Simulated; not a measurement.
**fcc Al (1 1 1) on zinc-blende InP (1 1 0) (film strained to the substrate, started from cuts of the bulks and a machine-learned relaxation)**

A periodic stack without vacuum, fcc Al (1 1 1) on zinc-blende InP (1 1 0) (film strained to the substrate, started from cuts of the bulks and a machine-learned relaxation): substrate slab In24P24, film Al44, surface cells [[1, -1], [0, 3]] and [[1, -3], [3, 2]], film strained by -4.7 and +1.6 %, outermost planes InP/InP and Al/Al as cut, which need not be the usual terminations and can put a slab off its formula.

The start was prepared with a machine-learned potential, and the result is one local minimum, with the in-plane cell held and forces under 0.04 eV/Å; the film can end far from its bulk form.

Computed with PBE (plane waves to 420 eV, PAW). Spin–orbit coupling is left out; the runs are not spin-polarised; PBE gaps are too small against experiment. Its k-point mesh 5×3×1, Fermi–Dirac width 0.05 eV.

interface area: 75.4 Å²
period: 26.99 Å
gaps between the outermost planes at the two interfaces: 1.98 and 1.89 Å
Al–In contacts across the interfaces within 1.22 times the sum of covalent radii: 14, mean 3.02 Å
Al–P contacts across the interfaces within 1.22 times the sum of covalent radii: 7, mean 2.51 Å
estimate of the barrier: withheld, since the Fermi level falls at or inside a band of the host, which a slab this thin can't settle

```
Al11In6P6
1.0
    7.29841     0.00075     0.12469
   -7.29739    10.32156    -0.24622
    3.09413    -4.90374    27.10246
In P Al
24 24 44
Direct
  0.01012   0.10924   0.12624
  0.00234   0.44331   0.12633
  0.99854   0.77372   0.12317
  0.50701   0.40589   0.04703
  0.50387   0.74496   0.04774
  0.52818   0.07611   0.04785
  0.00456   0.85491   0.28121
  0.00649   0.18900   0.28244
  0.00499   0.52169   0.28260
  0.50512   0.14870   0.20492
  0.50352   0.48280   0.20474
  0.50031   0.81546   0.20461
  0.00964   0.60116   0.43870
  0.00719   0.93375   0.43792
  0.00535   0.26774   0.43818
  0.50603   0.89479   0.36025
  0.50561   0.22835   0.36099
  0.50847   0.56240   0.36101
  0.00826   0.35257   0.59563
  0.02880   0.68512   0.59440
  0.02863   0.02108   0.59595
  0.51606   0.64037   0.51835
  0.51183   0.97457   0.51643
  0.50513   0.30828   0.51739
  0.24080   0.48693   0.04639
  0.20965   0.81084   0.03765
  0.25916   0.15137   0.04813
  0.75070   0.52565   0.12627
  0.74943   0.86003   0.12667
  0.76131   0.19367   0.12792
  0.25746   0.23306   0.20475
  0.25315   0.56572   0.20453
  0.25025   0.89752   0.20225
  0.75577   0.27196   0.28304
  0.75605   0.60574   0.28262
  0.75471   0.93886   0.28215
  0.25583   0.97776   0.35968
  0.25690   0.31224   0.36062
  0.25777   0.64500   0.36055
  0.75841   0.01790   0.43811
  0.75556   0.35160   0.43934
  0.75996   0.68466   0.43925
  0.26866   0.72429   0.51589
  0.26135   0.05730   0.51579
  0.25306   0.39005   0.51663
  0.76271   0.76329   0.59779
  0.75662   0.09640   0.59570
  0.73009   0.43028   0.59988
  0.66014   0.70620   0.68116
  0.38593   0.79923   0.68826
  0.12332   0.89676   0.69275
  0.83697   0.98101   0.69606
  0.57512   0.06612   0.67625
  0.29754   0.16118   0.68751
  0.03160   0.26150   0.69208
  0.74638   0.34764   0.69523
  0.48724   0.42892   0.67340
  0.21065   0.52949   0.68897
  0.93030   0.61932   0.69436
  0.71943   0.51081   0.77825
  0.45255   0.59913   0.77645
  0.17923   0.69320   0.77942
  0.90193   0.78156   0.77843
  0.63358   0.87043   0.77859
  0.36220   0.96236   0.77717
  0.09334   0.05928   0.77883
  0.81091   0.14733   0.77757
  0.54579   0.23835   0.78047
  0.27130   0.32867   0.77669
  0.00035   0.42343   0.77840
  0.79253   0.31808   0.86700
  0.52047   0.40573   0.86422
  0.24237   0.49547   0.86405
  0.97428   0.59242   0.86875
  0.70384   0.68155   0.86805
  0.42818   0.76516   0.86443
  0.15451   0.85911   0.86356
  0.88507   0.95201   0.86694
  0.61574   0.04183   0.86611
  0.33365   0.12657   0.86534
  0.06358   0.22468   0.86238
  0.84629   0.11346   0.95796
  0.58566   0.20304   0.95062
  0.29589   0.28729   0.94538
  0.03668   0.39357   0.96777
  0.75805   0.47626   0.95636
  0.49115   0.56642   0.95017
  0.21322   0.65745   0.95447
  0.94439   0.75521   0.96644
  0.67821   0.84162   0.95420
  0.39423   0.92492   0.94744
  0.12715   0.02838   0.96448
```
